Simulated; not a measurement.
A set of related cells and their Bader charge of Pt.

Cell A: a periodic stack of composition Zn18Pt16O18, 11.05 g/cm³, strained in plane, with a, b and their angle held at those of ZnO (wurtzite, P6₃mc); metallic (partly filled levels) with PBE; spin state with PBE: run without spin, k-point mesh 8×8×2.
```xyz
52
Lattice="5.6373 0.0000 0.0000 2.8186 4.8820 0.0000 0.0000 0.0000 25.0433" Properties=species:S:1:pos:R:3 pbc="T T T"
Pt     2.8129     0.0012     0.1488
Pt     5.6528     1.6190     2.4024
Pt     2.7659     3.2358     4.6283
Pt     2.9229    -0.0017     6.9203
Pt     4.2298     2.4354     0.1488
Pt     7.0461     4.0860     2.4024
Pt     1.4521     0.7774     4.6283
Pt     4.1774     2.5321     6.9203
Pt     5.6373     0.0000     0.0236
Pt     2.8186     1.6273     2.4248
Pt     5.6373     3.2547     4.6483
Pt     5.6373     0.0000     6.7580
Pt     7.0506     2.4454     0.1488
Pt     4.2130     4.0591     2.4024
Pt     4.2380     0.8688     4.6283
Pt     6.9930     2.3516     6.9203
Zn     3.7329     3.2967    22.8151
Zn     4.6949     1.6328    20.1243
O      3.7961     3.1874     9.0117
O      4.6862     1.6493    22.1014
Zn     3.7646     3.2433    12.2267
Zn     4.7316     1.5693     9.5953
O      3.7596     3.2521    14.2082
O      4.7060     1.6133    11.5795
Zn     3.7578     3.2552    17.4913
Zn     4.6989     1.6254    14.8589
O      3.7558     3.2585    19.4738
O      4.6976     1.6276    16.8409
Zn     6.5532     1.5845    22.8151
Zn     4.7039     4.8818    20.1243
O      6.6162     1.6938     9.0117
O      4.7225     4.8811    22.1014
Zn     6.5835     1.6386    12.2267
Zn     4.6306     4.8818     9.5953
O      6.5783     1.6299    14.2082
O      4.6815     4.8819    11.5795
Zn     6.5766     1.6268    17.4913
Zn     4.6955     4.8820    14.8589
O      6.5748     1.6234    19.4738
O      4.6980     4.8820    16.8409
Zn     3.8072     0.0009    22.8151
Zn     1.8758     3.2495    20.1243
O      3.6810     0.0008     9.0117
O      1.8659     3.2337    22.1014
Zn     3.7451     0.0001    12.2267
Zn     1.9124     3.3130     9.5953
O      3.7553     0.0000    14.2082
O      1.8871     3.2689    11.5795
Zn     3.7588     0.0000    17.4913
Zn     1.8802     3.2567    14.8589
O      3.7627     0.0002    19.4738
O      1.8789     3.2545    16.8409
```

Cell B: a periodic stack of composition Zn18Pt16O21, 10.68 g/cm³, strained in plane, with a, b and their angle held at those of ZnO (wurtzite, P6₃mc); metallic (partly filled levels) with PBE; spin state with PBE: run without spin, k-point mesh 8×8×2.
```xyz
55
Lattice="5.6373 0.0000 0.0000 2.8186 4.8820 0.0000 0.0000 0.0000 26.1824" Properties=species:S:1:pos:R:3 pbc="T T T"
Pt     2.7495    -0.0133    -0.0894
Pt     5.6162     1.6043     2.0707
Pt     2.7861     3.2424     4.3098
Pt     2.9512    -0.0141     6.6211
Pt     4.2740     2.3878    -0.0894
Pt     7.0771     4.0616     2.0707
Pt     1.4363     0.7916     4.3098
Pt     4.1739     2.5628     6.6211
Pt     5.6373     0.0000    -0.8458
Pt     2.8186     1.6273     2.1289
Pt     5.6373     3.2547     4.3477
Pt     5.6373     0.0000     6.4509
Pt     7.0697     2.5075    -0.0894
Pt     4.2186     4.0981     2.0707
Pt     4.2336     0.8480     4.3098
Pt     6.9681     2.3333     6.6211
Zn     3.7720     3.2297    22.4273
Zn     4.6994     1.6254    19.8020
O      3.7947     3.1789     8.7154
O      4.7064     1.6163    21.7917
Zn     3.7647     3.2419    11.9161
Zn     4.7379     1.5656     9.2879
O      3.7598     3.2516    13.9037
O      4.7073     1.6126    11.2778
Zn     3.7586     3.2538    17.1732
Zn     4.6993     1.6250    14.5445
O      3.7588     3.2528    19.1626
O      4.6983     1.6266    16.5332
O      3.6923     3.2906    24.3698
Zn     6.5916     1.6518    22.4273
Zn     4.6952     4.8816    19.8020
O      6.6242     1.6969     8.7154
O      4.6839     4.8800    21.7917
Zn     6.5847     1.6394    11.9161
Zn     4.6242     4.8782     9.2879
O      6.5787     1.6302    13.9037
O      4.6802     4.8811    11.2778
Zn     6.5774     1.6281    17.1732
Zn     4.6949     4.8819    14.5445
O      6.5782     1.6288    19.1626
O      4.6968     4.8819    16.5332
O      6.5787     1.5524    24.3698
Zn     3.7297     0.0005    22.4273
Zn     1.8799     3.2571    19.8020
O      3.6743     0.0063     8.7154
O      1.8843     3.2677    21.7917
Zn     3.7438     0.0008    11.9161
Zn     1.9125     3.3203     9.2879
O      3.7548     0.0002    13.9037
O      1.8871     3.2704    11.2778
Zn     3.7572     0.0001    17.1732
Zn     1.8804     3.2572    14.5445
O      3.7563     0.0004    19.1626
O      1.8795     3.2556    16.5332
O      3.8222     0.0391    24.3698
```

All numbers come from an electronic-structure code, plane waves with PAW, the program's default PAW set, cutoff 420 eV. The structures are at rest with PBE+D3(BJ), within the held lattices; other levels are single points on them. Neutral cells; Fermi-Dirac smearing of at most 0.10 eV in the solids, energies taken to zero width. The lattices are those relaxed with PBE+D3(BJ) or held as stated, so at other levels the solids can be strained. Larger cells are relaxed from a start prepared with the learned potential CHGNet, on a coarser mesh till forces fall under 0.03 eV/Å, which some starts already meet. Cells are local rest points, mostly with their start's symmetry. Spin-orbit coupling is left out. Values are for these cell sizes. A dispersion term ran beside these levels; it doesn't touch the electrons. Electrons of density maxima off the nuclei are shared among the atoms. Mean over the atoms, with the range where they differ; positive means electrons lost.

Q: Predict the Bader charge of Pt (e) of each cell with PBE.

A: 
```tsv
cell	PBE
A	-0.01 (-0.20 to 0.13)
B	0.13 (0.00 to 0.78)
```

With PBE the value of B exceeds that of A by 0.14 e.
